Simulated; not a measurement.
Consider this model of molten Hf17O36La. The frame is taken from the liquid, at a set temperature of 3300 K (mean kinetic temperature of the stretch 2966 K), run with the CHGNet potential and a short-range wall. O atoms were pushed apart under 1.9 Å during the dynamics, to hinder bonds among them. The volume is set by the preparation, not predicted. It is a model cell: composition and starting density were chosen by hand, and all elements were melted together. Formal charges leave 1 hole over. Levels lie close to the Fermi energy in this frame, and no moments were tried. The stretch lasted under a few ps.

```yaml
crystal:
  lattice:
    - [8.91488, 0.00000, 0.00000]
    - [0.00000, 8.91488, 0.00000]
    - [0.00000, 0.00000, 8.91488]
  atoms:
    - { symbol: Hf, position: [0.69878, 0.45410, 0.55332] }
    - { symbol: Hf, position: [0.80247, 0.01394, 0.51733] }
    - { symbol: Hf, position: [0.55661, 0.18268, 0.80911] }
    - { symbol: Hf, position: [0.06087, 0.97027, 0.24158] }
    - { symbol: Hf, position: [0.26214, 0.24306, 0.98886] }
    - { symbol: Hf, position: [0.75496, 0.14385, 0.18520] }
    - { symbol: Hf, position: [0.37504, 0.94245, 0.46323] }
    - { symbol: Hf, position: [0.38479, 0.86217, 0.00250] }
    - { symbol: Hf, position: [0.91990, 0.45310, 0.30814] }
    - { symbol: Hf, position: [0.00078, 0.00700, 0.86693] }
    - { symbol: Hf, position: [0.12535, 0.72305, 0.62985] }
    - { symbol: Hf, position: [0.68075, 0.79610, 0.71730] }
    - { symbol: Hf, position: [0.65305, 0.73214, 0.22162] }
    - { symbol: Hf, position: [0.49153, 0.53461, 0.85217] }
    - { symbol: Hf, position: [0.23803, 0.61503, 0.26788] }
    - { symbol: Hf, position: [0.43188, 0.24356, 0.29031] }
    - { symbol: Hf, position: [0.15779, 0.36270, 0.63438] }
    - { symbol: O, position: [0.05867, 0.49224, 0.16284] }
    - { symbol: O, position: [0.37493, 0.33718, 0.80601] }
    - { symbol: O, position: [0.46944, 0.67152, 0.32241] }
    - { symbol: O, position: [0.34986, 0.04620, 0.91789] }
    - { symbol: O, position: [0.14092, 0.51957, 0.75126] }
    - { symbol: O, position: [0.32356, 0.38490, 0.14797] }
    - { symbol: O, position: [0.78176, 0.03983, 0.00840] }
    - { symbol: O, position: [0.88605, 0.85875, 0.65150] }
    - { symbol: O, position: [0.78060, 0.60815, 0.38005] }
    - { symbol: O, position: [0.92665, 0.38950, 0.55606] }
    - { symbol: O, position: [0.05482, 0.29522, 0.85150] }
    - { symbol: O, position: [0.29844, 0.81516, 0.65223] }
    - { symbol: O, position: [0.65520, 0.38351, 0.76776] }
    - { symbol: O, position: [0.60645, 0.11865, 0.37569] }
    - { symbol: O, position: [0.16353, 0.82992, 0.38174] }
    - { symbol: O, position: [0.03396, 0.78730, 0.86059] }
    - { symbol: O, position: [0.53414, 0.58210, 0.63696] }
    - { symbol: O, position: [0.80777, 0.37479, 0.14337] }
    - { symbol: O, position: [0.56252, 0.87777, 0.88471] }
    - { symbol: O, position: [0.36596, 0.13690, 0.58748] }
    - { symbol: O, position: [0.57171, 0.40771, 0.36868] }
    - { symbol: O, position: [0.26828, 0.43769, 0.47174] }
    - { symbol: O, position: [0.25190, 0.11328, 0.36430] }
    - { symbol: O, position: [0.65284, 0.61629, 0.02569] }
    - { symbol: O, position: [0.61238, 0.90592, 0.51597] }
    - { symbol: O, position: [0.14361, 0.81101, 0.13443] }
    - { symbol: O, position: [0.55992, 0.21481, 0.02881] }
    - { symbol: O, position: [0.34352, 0.64646, 0.02123] }
    - { symbol: O, position: [0.10310, 0.08213, 0.05917] }
    - { symbol: O, position: [0.71464, 0.16032, 0.68532] }
    - { symbol: O, position: [0.02813, 0.09484, 0.65083] }
    - { symbol: O, position: [0.07898, 0.61789, 0.42179] }
    - { symbol: O, position: [0.84455, 0.92784, 0.28814] }
    - { symbol: O, position: [0.52335, 0.91534, 0.19450] }
    - { symbol: O, position: [0.93384, 0.20169, 0.32757] }
    - { symbol: O, position: [0.78430, 0.59257, 0.75093] }
    - { symbol: La, position: [0.88453, 0.52277, 0.96177] }
```

These are PBE, scalar-relativistic without spin-orbit coupling (plane waves to 420 eV, PAW) values and carry that method's errors. Sampling: the zone centre alone; Fermi-Dirac width 0.1 eV; no spin polarisation, though the count of electrons is odd. One k-point is coarse where levels lie close to the Fermi energy, as here: forces can move by some tenths of an eV/Å on a denser mesh.

Problem. What static pressure (without the ions' kinetic part) does the frame have on this sampling and cutoff?

Solution. 6.30 GPa

Problem. Predict the force on each atom.

Solution. 
```tsv
atom	Fx	Fy	Fz
Hf1	0.63	-0.72	0.46
Hf2	2.23	5.86	-1.59
Hf3	-3.89	-1.14	1.33
Hf4	0.89	2.35	3.43
Hf5	-3.22	1.19	-1.88
Hf6	-1.35	2.40	1.45
Hf7	0.06	1.71	1.41
Hf8	-0.30	-2.35	4.64
Hf9	1.20	-3.93	5.89
Hf10	-1.61	1.38	-1.69
Hf11	-6.45	-2.45	0.85
Hf12	-0.45	-3.43	-0.80
Hf13	-1.07	-0.44	1.63
Hf14	0.25	-0.96	0.69
Hf15	1.14	-0.46	-1.12
Hf16	1.10	2.44	3.13
Hf17	-2.31	-8.58	-2.08
O18	3.46	2.05	-2.20
O19	-0.69	0.99	0.83
O20	-1.61	0.35	-0.19
O21	-1.97	4.38	-2.17
O22	0.37	7.88	2.07
O23	0.09	-0.77	0.31
O24	3.38	-2.07	-3.98
O25	-1.05	-0.38	-0.56
O26	-1.29	1.78	-0.17
O27	-0.59	0.65	-1.10
O28	1.76	-1.90	2.48
O29	5.04	2.48	0.17
O30	-1.83	-0.42	2.90
O31	0.48	0.78	-1.83
O32	3.09	2.07	3.57
O33	0.78	1.22	-0.63
O34	-1.70	3.58	1.19
O35	-2.33	-1.87	-0.98
O36	1.85	-0.86	-2.29
O37	1.98	-1.36	1.21
O38	-0.17	-1.64	0.64
O39	1.67	0.61	-3.27
O40	0.05	-1.07	-3.45
O41	-1.00	0.80	0.52
O42	-0.78	-3.23	2.30
O43	1.82	-2.15	-2.29
O44	-0.97	0.59	2.81
O45	0.99	-1.38	-2.15
O46	0.44	1.55	-1.45
O47	4.25	-3.96	-4.24
O48	-0.26	-1.09	0.81
O49	-1.63	-1.70	1.36
O50	-1.37	-0.83	0.45
O51	-1.41	0.34	-1.46
O52	-0.74	-1.31	-0.28
O53	-0.30	4.00	-1.88
La54	3.34	-0.98	-2.82
```
(forces in eV/Å)
